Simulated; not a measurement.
Related cells compared by their band gap.

Cell A: TiO2 (rutile, P4₂/mnm), 6 atoms in the cell; spin state with PBE: run without spin, k-point mesh 12×8×8 on the run's own vectors.
```cif
data_O4Ti2
_chemical_formula_sum 'Ti2 O4'
_space_group_name_H-M_alt 'P 1'
_space_group_IT_number 1
_cell_length_a 2.96385
_cell_length_b 4.64333
_cell_length_c 4.64333
_cell_angle_alpha 90.000
_cell_angle_beta 90.000
_cell_angle_gamma 90.000
loop_
_space_group_symop_operation_xyz
  'x, y, z'
loop_
_atom_site_label
_atom_site_type_symbol
_atom_site_fract_x
_atom_site_fract_y
_atom_site_fract_z
_atom_site_occupancy
Ti1 Ti 0.00000 0.50000 0.50000 1
Ti2 Ti 0.50000 0.00000 0.00000 1
O1 O 0.50000 0.69487 0.69487 1
O2 O 0.50000 0.30513 0.30513 1
O3 O 0.00000 0.80513 0.19487 1
O4 O 0.00000 0.19487 0.80513 1
```

Cell B: ZnO (wurtzite, P6₃mc), 4 atoms in the cell, k-point mesh 12×12×8 on the run's own vectors.
```
ZnO
1.0
    3.27936     0.00000     0.00000
   -1.63968     2.84001     0.00000
    0.00000     0.00000     5.29357
Zn O
2 2
Cartesian
  1.63968   0.94667   2.65002
  0.00000   1.89334   0.00324
  1.63968   0.94667   4.65674
  0.00000   1.89334   2.00996
```

Plane-wave PAW calculations with the program, its default PAW set, cutoff 420 eV, 500 eV for r2SCAN. The structures are at rest with PBE; other levels are single points on them. HSE06 runs on coarser k-point meshes, which give the PBE gaps of the finer ones within 0.03 eV. Neutral cells; Fermi-Dirac smearing of at most 0.05 eV in the solids, energies taken to zero width. The lattices are those relaxed with PBE, so at other levels the solids can be strained, which adds to the spread. The structures are the rest points that the relaxations reached, not proven lowest. A dispersion term ran beside these levels; it doesn't touch the electrons. Gaps are highest filled to lowest empty Kohn-Sham level on the run's k-point mesh, states of defects and surfaces included; edges off the mesh make the true gap smaller, and under 0.08 eV counts as none.

Question: Predict the band gap (eV) of each cell with PBE.

Answer: 
| system | PBE |
|---|---|
| A | 1.86 (direct) |
| B | 0.74 (direct) |

With PBE the value of A exceeds that of B by 1.12 eV.

Question: Does the picture change with the functional?

Answer: 
```json
[
 {"cell": "A", "r2SCAN": "2.19 (direct)", "HSE06": "3.34"},
 {"cell": "B", "r2SCAN": "1.17 (direct)", "HSE06": "2.43"}
]
```

With r2SCAN the value of A exceeds that of B by 1.02 eV. With HSE06 the value of A exceeds that of B by 0.91 eV.
